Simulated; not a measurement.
Consider CaO in the rock salt structure (space group Fm-3m, No. 225; a = 4.831 Å). Axes: x, y, z lie along the cube axes.

Computed with PBE, PAW, 420 eV (no spin-orbit coupling).

For the base:

| Property | Result |
|---|---|
| Volume per atom | 14.09 Å³ |
| Electron mass | 1.4 mₑ along k, 0.44 mₑ across (at X) |

The change: biaxial strain −1.67 %, plane normal [111], relaxed out of plane (Cartesian); in-plane vectors clamped, the third vector and the atoms free.

Q: Estimate the effect on the volume per atom.

A: The volume per atom decreases by 0.346 Å³, from 14.09 Å³ to 13.75 Å³.

Q: What happens to the electron mass?

A: The electron mass goes from 1.4 mₑ along k, 0.44 mₑ across (at X) to 1.4 mₑ along k, 0.43 mₑ across (at X).

The levels and masses belong to the bands next to the band gap. Effective masses come from finite differences of ±0.01 Å⁻¹. Along k means along the line from Γ to the band edge. No phonon test of stability was made.
